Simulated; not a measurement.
**A computed series for HfC: response to strain**

Take HfC in the rock salt structure (space group Fm-3m, No. 225; a = 4.651 Å; relaxed with 0.1 eV smearing) as the base. Axes: x, y, z lie along the cube axes.

Strains are applied to the cell and any free atomic positions relax.

All numbers come from PBE (plane waves to 420 eV, PAW, spin-orbit coupling left out).

Notes on the quantities. energy relative to the base: free energy F; pressure: mean of the normal stresses, compression positive.

| case | energy relative to the base | volume per atom | pressure |
|---|---|---|---|
| base | 0 meV/atom | 12.58 Å³ | 0.0 GPa |
| tensor shear ε_xy = +1.43 % | +5.5 meV/atom | 12.58 Å³ | 0.1 GPa |
| tensor shear ε_xy = +2.00 % | +11 meV/atom | 12.57 Å³ | 0.1 GPa |
| tensor shear ε_xy = +1.14 % | +3.5 meV/atom | 12.58 Å³ | 0.0 GPa |
| tensor shear ε_xy = +0.86 % | +2.0 meV/atom | 12.58 Å³ | 0.0 GPa |
| tensor shear ε_xy = +0.29 % | +0.2 meV/atom | 12.58 Å³ | 0.0 GPa |
| tensor shear ε_xy = +0.57 % | +0.9 meV/atom | 12.58 Å³ | 0.0 GPa |
| tensor shear ε_xy = +1.71 % | +7.9 meV/atom | 12.57 Å³ | 0.1 GPa |

Whether these cells are dynamically stable was not tested. All final runs are without spin polarisation.

The program is an electronic-structure code.
